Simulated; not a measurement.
Start of a relaxation of Zn(S,O) alloy cell Zn8OS7 (zinc blende start), prepared with a machine-learned potential:

```xyz
16
Lattice="0.0000 5.3517 5.3517 5.3517 0.0000 5.3517 5.3517 5.3517 0.0000" Properties=species:S:1:pos:R:3 pbc="T T T"
Zn     0.0031    -0.0031     0.0031
Zn     2.8091     2.5427    -0.1332
Zn     2.6728    -0.0031     2.6728
Zn     5.3549     2.6790     2.6728
Zn    -0.1332     2.5426     2.8091
Zn     2.8091     5.4850     2.8091
Zn     2.6728     2.6790     5.3549
Zn     5.2185     5.4850     5.2185
S      1.3379     1.3715     1.3379
S      3.9803     4.0138     1.3379
S      4.0138     1.3379     4.0138
S      6.6897     4.0138     4.0473
S      1.3379     4.0138     3.9803
O      4.0138     6.6897     4.0138
S      4.0473     4.0138     6.6897
S      6.6897     6.6562     6.6897
```

Calculation: PBE (plane waves to 420 eV, PAW). No spin–orbit coupling. Its k-point mesh 4×4×4, Fermi–Dirac width 0.01 eV.

Held fixed: nothing of the cell; free forces relaxed under 0.03 eV/Å.

### Question
What does it relax into, and how much energy is released?

### Answer
The energy falls by 0.027 eV, and the end has space group F-43m, which the start had and the run cannot lower.

```xyz
16
Lattice="0.0000 5.3426 5.3426 5.3426 0.0000 5.3426 5.3426 5.3426 0.0000" Properties=species:S:1:pos:R:3 pbc="T T T"
Zn     0.0073    -0.0073     0.0073
Zn     2.7898     2.5528    -0.1185
Zn     2.6640    -0.0073     2.6640
Zn     5.3499     2.6786     2.6640
Zn    -0.1185     2.5528     2.7898
Zn     2.7898     5.4611     2.7898
Zn     2.6640     2.6786     5.3499
Zn     5.2241     5.4611     5.2241
S      1.3357     1.3512     1.3357
S      3.9915     4.0070     1.3357
S      4.0070     1.3357     4.0070
S      6.6783     4.0070     4.0225
S      1.3357     4.0070     3.9915
O      4.0070     6.6783     4.0070
S      4.0225     4.0070     6.6783
S      6.6783     6.6628     6.6783
```
